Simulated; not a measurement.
The reference is FeGe in the rock salt structure (space group Fm-3m, No. 225; ferromagnetic; a hypothetical phase, not in the database extracts checked).

```
CELL_PARAMETERS angstrom
      0.00000     2.51095     2.51095
      2.51095     0.00000     2.51095
      2.51095     2.51095     0.00000
ATOMIC_POSITIONS crystal
  Ge 0.00000 0.00000 0.00000
  Fe 0.50000 0.50000 0.50000
```

Cartesian axes are those of the cell as printed.

All numbers come from an electronic-structure code, r2SCAN, PAW, cutoff 500 eV, no spin-orbit coupling.

Strains are applied to the cell and any free atomic positions relax.

One change was made to it. Results:

```json
[
 {"quantity": "magnetic state", "base": "ferromagnetic", "after": "ferromagnetic"},
 {"quantity": "pressure (mean of the normal stresses, compression positive)", "base": "0.0 GPa", "after": "0.2 GPa"},
 {"quantity": "largest site moment", "base": "2.97 μB", "after": "2.95 μB"},
 {"quantity": "shortest interatomic distance", "base": "251.1 pm", "after": "248.9 pm"}
]
```

Problem. Which of these changes matches the shifts?
A) strain tensor (xx, yy, zz, yz, xz, xy) = (−0.88, +0.38, +0.26, +0.21, −1.10, −1.25) %
B) uniaxial strain ε_yy = −0.30 %
C) strain tensor (xx, yy, zz, yz, xz, xy) = (+0.11, −0.16, −1.29, −0.21, −0.66, +1.35) %
D) isotropic strain −4.82 %

Solution. A, strain tensor (xx, yy, zz, yz, xz, xy) = (−0.88, +0.38, +0.26, +0.21, −1.10, −1.25) %. For comparison, the shortest interatomic distance in the other runs: uniaxial strain ε_yy = −0.30 % gives 250.3 pm; strain tensor (xx, yy, zz, yz, xz, xy) = (+0.11, −0.16, −1.29, −0.21, −0.66, +1.35) % gives 247.9 pm; isotropic strain −4.82 % gives 239.0 pm.

Other magnetic orders, which the real material may have, were not ruled out. Whether these cells are dynamically stable was not tested.
